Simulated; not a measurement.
**By hand: energy of the reaction between neutral defects in C (diamond, Fd-3m)**

We look at the energy of the reaction between neutral defects in C (diamond, Fd-3m). Reaction: cell B + Li (bcc) → cell A. The sign is products less reactants.

A: a supercell of 128 sites of C (diamond, Fd-3m) with three times N on a C site (3 C at 1.49 Å and 1 Li at 1.71 Å); Li on a C site (4 N at 1.71 Å) and more; the closest two of these centres are 1.7 Å apart, the farthest 2.8 Å; an odd number of electrons; spin state with PBE: no moments.

B: a supercell of 128 sites of C (diamond, Fd-3m) with one empty C site amid 4 N; four times N on a C site (3 C at 1.48 Å); the closest two of these centres are 1.7 Å apart, the farthest 2.7 Å; spin state with PBE: run without spin.

Setting: static, neutral cells (PAW) whose structures rest at the PBE level. The program runs with its default PAW set. Other levels take these structures. The lattices are those relaxed with PBE, so at other levels the solids can be strained, which adds to the spread. Larger cells are relaxed from a start prepared with the learned potential CHGNet, on a coarser mesh till forces fall under 0.03 eV/Å, which some starts already meet. A dispersion term (D3(BJ), or D4 for r2SCAN) was computed beside these levels and is taken off wherever the name lacks it. Space groups of crystals are read within 0.01 Å. Cell B has symmetry F-43m within 0.02 Å and got no random move, so less symmetric positions, which may lie lower, weren't tried.

Total energies of the cells in eV, at zero smearing width. They compare only within one column; the weights balance every element.

```csv
cell,atoms,weight,PBE,PBE+D3(BJ)
A: C:Li_C + 4 N_C,128,+1,-32583.39479,-32607.93647
B: C:4 N_C + V_C,127,−1,-32380.94626,-32404.89946
Li (bcc),1,−1,-204.68678,-204.85535
```

PBE: (-32583.39479) − (-32380.94626) − (-204.68678) = 2.238 eV.

PBE+D3(BJ): (-32607.93647) − (-32404.89946) − (-204.85535) = 1.818 eV.

What follows from the PBE value: Per mole of the reaction as written, 2.238 eV × 96.485 = 215.9 kJ.
